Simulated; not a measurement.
**What x(Cd) = 0.25, 4 atoms, P-4m2 does to Ge**

Consider Ge in the diamond structure (space group Fd-3m, No. 227; a = 5.762 Å).

The other end (x = 1) is Cd in the diamond structure (space group Fd-3m, No. 227; a hypothetical phase, not in the database extracts checked): 37.48 Å³/atom, gap zero; this end may not be an ambient phase.

One thing is altered: Cd replaces 25.0 % of the Ge, ordered in a cell of 4 atoms (starting symmetry P-4m2) and fully relaxed.

Calculations: unnamed code, PBE, PAW, cutoff 420 eV, spin-orbit coupling left out. Γ-centred 12×12×7 mesh, Fermi–Dirac width 0.05 eV, for the changed cell.

| quantity | base | changed | shift |
|---|---|---|---|
| volume per atom | 23.91 Å³ | 26.17 Å³ | +2.266 Å³ |
| density | 5.05 g/cm³ | 5.24 g/cm³ | +0.19 g/cm³ |
| shortest interatomic distance | 2.495 Å | 2.457 Å | -0.038 Å |
| band gap | zero | zero | – |
| mixing energy (to 0.01 eV only: unlike meshes or grids) (against an end that may be hypothetical) | – | +0.10 eV/atom | – |

These are small ordered cells, not random alloys; other orderings at the same x differ. Whether these cells are dynamically stable was not tested. All final runs are without spin polarisation. Under x(Cd) = 0.25, 4 atoms, P-4m2 the cell changed shape so far that it is another structure. A zero or small gap of Ge can be the functional's error rather than a property of the material.
